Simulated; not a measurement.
NiAs-type CoSb, treated with PBE+SOC (PAW).

Run with plane-wave cutoff 520 eV, 18×18×12 k mesh (along the axes of the cell as run), Fermi–Dirac smearing 0.05 eV, PAW data made under PBE.

Cell (relaxed at this level):

```
CoSb
1.0
    1.94052    -3.36108     0.00000
    1.94052     3.36108     0.00000
    0.00000     0.00000     5.19514
Co Sb
2 2
Direct
  0.00000   0.00000   0.50000
  0.00000   0.00000   0.00000
  0.33333   0.66667   0.25000
  0.66667   0.33333   0.75000
```

What does this level give for the bulk modulus B0 and pressure derivative B′ of the bulk modulus?


* **bulk modulus B0**: 132 GPa
* **pressure derivative B′ of the bulk modulus**: 4.9

The run finds no gap.

Note: the bulk modulus comes from volumes at which shape and atoms were relaxed.

The computed numbers hold no vibrational or temperature effects.

Computing time: about 80 core-minutes (a rough figure).

The program is a code for electronic structure.
